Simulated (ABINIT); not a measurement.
## A worked fit of the energy against the cutoff, with one run withheld: MoSi₂ (I4mm, 3 atoms in the cell)

```
MoSi2
1.0
   -1.59698     1.59698     3.90537
    1.59698    -1.59698     3.90537
    1.59698     1.59698    -3.90537
Si Mo
2 1
Direct
  0.67140   0.67140   0.00000
  0.33500   0.33500   0.00000
  0.00000   0.00000   0.00000
```

Computed with PBE, PAW (JTH v2.0 PBE PAW) (plane waves; ABINIT).

Base settings: pseudos = [Si.GGA_PBE-JTH.xml, Mo.GGA_PBE-JTH.xml]; ecut = 20 Ha; pawecutdg = 40 Ha; pawxcdev = 0; ixc = 11; occopt = 7; tsmear = 0.1 eV; ngkpt = 5 5 5; nshiftk = 1; shiftk = 0 0 0.

The last step of the ladder, which sets the zero, is ecut = 24 Ha. pawecutdg changes along with ecut and is twice as large at every step.

The starting cell has typed, rounded lattice constants, without a prior relaxation at this level. Its lattice was rescaled by up to half a per cent. One atom was moved a little off its site on purpose. Spin polarisation is off. Without a gap this mesh is coarse (it stands for a supercell whose shortest vector is 16 Å).

An empirical form for the window shown: the miss falls exponentially with the largest wave vector, which goes as √cutoff: ln(ΔF) = a + b·√cutoff.

| ecut | √cutoff (√Ha) | F less the last step's (meV/atom) | ln of it |
|---|---|---|---|
| 7 Ha | 2.646 | 329.27 | 5.797 |
| 8 Ha | 2.828 | ? | ? |
| 9 Ha | 3.000 | 65.43 | 4.181 |
| 10 Ha | 3.162 | 32.39 | 3.478 |
| 11 Ha | 3.317 | 15.77 | 2.758 |

### Question
Fit the line to the 4 rows given and predict the withheld one.

### Answer
Means: x̄ = 3.0312, ȳ = 4.0535. Σ(x − x̄)(y − ȳ) = -1.121 and Σ(x − x̄)² = 0.2481, so b = -4.518 and a = ȳ − b·x̄ = 17.748; ΔF halves for each 0.15 in √cutoff. The largest residual of the fitted rows is 0.016. At x = 2.828 the line gives 4.971, that is 144 meV/atom. The run gave 149.37 meV/atom, a miss of 5.37 meV/atom (4 %). The table is a window of a longer ladder. The rows were chosen because the form fits them, the withheld one included, so this shows the method and is no test of the form.

Left out of this page: 1 run of the series outside the window shown, repeating another row's setting, or not comparable.
